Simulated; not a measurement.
InN (zinc blende; a metastable form), cell In32N32, begun in the crystal structure, above the temperature where the real material decomposes or loses its volatile element at ambient pressure [in the run: it stayed crystalline; mean temperature 945 K (target 920 K)]; MD at a mean temperature of 945 K and a mean pressure of 0.0 GPa, 2.6 ps sampled (in preparation the cell's shape was held), k-points: Γ only, no spin polarisation or spin-orbit coupling.

Prepared at the same level. On the run's last frame a denser k-mesh moved the forces by 0.053 eV/Å rms, the static pressure by -0.50 GPa and the free energy by -18 meV/atom, which is about how far such values are converged. Warnings of the run: stress scf threshold loose, symmetry auto disabled.

Q: Estimate the first peak of g(N-N); N-In-N angle that the program with PBE returns for this input.

A: 
The first peak of g(N-N) comes out as 3.60 Å, height 6.1 and the N-In-N angle comes out as mean 109°, spread 7°, most frequent near 110°.
